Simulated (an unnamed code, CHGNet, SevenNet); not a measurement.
## Enthalpy of formation of rock-salt TaC: levels of theory against measurement

Reference value: -0.747 eV/atom (measured, 298 K, copied from a table, unchecked, not corrected to a static lattice; as tabulated in Wang et al. (2021), doi:10.1038/s41598-021-94550-5).

```tsv
level (code)	value (eV/atom)
CHGNet 0.3.0	-0.575
SevenNet-l3i5	-0.563
LDA (unnamed code)	(withheld)
PBE (unnamed code)	(withheld)
PBEsol (unnamed code)	-0.677
HSE06 (unnamed code)	-0.720
PBE0 (unnamed code)	-0.724
```

Problem. Some entries are withheld; supply them.

Solution. 
- LDA (unnamed code), value (eV/atom): -0.689
- PBE (unnamed code), value (eV/atom): -0.596

Differences against the reference: CHGNet 0.3.0 +0.172 eV/atom, SevenNet-l3i5 +0.184 eV/atom, LDA +0.058 eV/atom, PBE +0.151 eV/atom, PBEsol +0.070 eV/atom, HSE06 +0.027 eV/atom, PBE0 +0.023 eV/atom.

Once the reference is moved by up to 0.030 eV/atom (a margin picked here for doubts on the reference and the settings, and for temperature and zero-point motion) and values within 0.010 eV/atom count as equal, the nearest can be PBE0 (+0.023 eV/atom) or HSE06 (+0.027 eV/atom). Farthest off among them: SevenNet-l3i5 (+0.184 eV/atom). Within 0.1 eV/atom: LDA, PBEsol, HSE06, PBE0.

The measured value isn't corrected to a static lattice, so vibrations enter the comparison.  Density-functional levels without +SOC have no spin–orbit coupling, which shifts binding energies of heavy elements. Each level is taken at its own relaxed cell. Cutoffs and k meshes differ between the levels. The unnamed code's density-functional and Hartree–Fock values are scalar-relativistic unless marked +SOC, with PAW data made under PBE.

Machine-learned potentials (CHGNet 0.3.0, SevenNet-l3i5) are trained on DFT data: a solid inside that data is no test of them.

Differences are worked out from the printed values.
